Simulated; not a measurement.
## Effect of tensor shear ε_xz = +0.29 % on PtSe2

Consider PtSe2 in the CdI2 type structure (space group P-3m1, No. 164; a = 3.7385 Å, c = 4.6350 Å; layered; relaxed with 0.1 eV smearing). Axes: x lies along a and z along c of the hexagonal cell.

Perturbation: tensor shear ε_xz = +0.29 % (engineering shear γ = 0.0058), atoms relaxed at fixed cell.

Computed with PBEsol-D3(BJ)/PAW, no SOC. k-mesh 18×18×13 (Γ-centred); smearing 0.1 eV (Fermi–Dirac).

- Volume per atom: 18.70 Å³ (base 18.70 Å³)
- Space group: P-1 (No. 2) (base P-3m1 (No. 164))
- Shortest interatomic distance: 4.721 bohr (base 4.724 bohr)
- Energy relative to the base (free energy F): +0.1 meV/atom
- Pressure (mean of the normal stresses, compression positive): 0.0 GPa (base 0.0 GPa)
- Band gap: zero (base zero)
- Stress (xx, yy, zz, yz, xz, xy; compression positive): (0.0, 0.0, 0.0, 0.0, -0.4, 0.2) GPa

The cells carry an imposed strain or load. Whether these cells are dynamically stable was not tested. All final runs are without spin polarisation.
